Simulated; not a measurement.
Consider a 24-atom cell of (Ti,Sn)O2 built in the monoclinic (baddeleyite) structure, site fractions Ti 0.500, Sn 0.500, short-range order 0.00 among the nearest mixed sites of the first mixed sublattice (0 is random, a negative value favours unlike neighbours), space group Pc at the end, its cell sheared by up to 10° against the end member's. The start below was first relaxed with a machine-learned potential, which already took it away from the baddeleyite type:

```xyz
24
Lattice="10.2286 0.0032 -0.8440 -0.0035 4.7048 -0.0280 0.4972 -0.0286 5.6958" Properties=species:S:1:pos:R:3 pbc="T T T"
Ti     1.6171     2.2963     3.7678
Sn     6.7090     2.3295     3.2258
Ti     3.9160     2.3553     1.5639
Sn     9.1879     2.3385     1.1502
Sn     4.1799     4.6829     4.4197
Ti     9.4445     4.7002     3.9596
Ti     1.3649    -0.0526     0.9357
Sn     6.4806    -0.0137     0.3914
O      0.8536     1.0843     4.9536
O      5.9466     1.0366     4.6113
O      4.6844     3.5550     0.2510
O      9.9402     3.7166    -0.1961
O      4.9427     3.4151     3.0157
O     10.1653     3.4284     2.7182
O      0.7067     1.2443     2.1289
O      5.6093     1.2809     1.7500
O      2.4742     3.5947     4.8311
O      7.8042     3.6212     4.4198
O      2.9886     1.0827     0.4649
O      8.1917     1.0672    -0.0995
O      3.2072     1.3591     3.2504
O      8.4610     1.1928     2.8273
O      2.3193     3.4430     1.9494
O      7.4725     3.3943     1.5949
```

Method: PBE (plane waves to 420 eV, PAW). Scalar-relativistic, without spin–orbit coupling; the runs are not spin-polarised. Its k-point mesh 2×4×4, Fermi–Dirac width 0.01 eV.

Question: Predict the alloy's volume, bond lengths and gap after its atoms and cell are relaxed with PBE from this start.

Answer: The volume per atom is 11.43 Å³. The O–Ti bonds (within 1.22 times the sum of covalent radii) is 2.008 Å on average, from 1.846 to 2.294 (24), the O–Sn bonds (within 1.22 times the sum of covalent radii) comes out as 2.087 Å on average, from 2.032 to 2.172 (24) and the check of the structure type is not passed: over a tenth of the atoms count other neighbours than the ideal type within 1.2 times their shortest bond (scaled by covalent radii), so no mixing enthalpy is given. The PBE gap over the mesh and listed points off it is 2.50 eV.
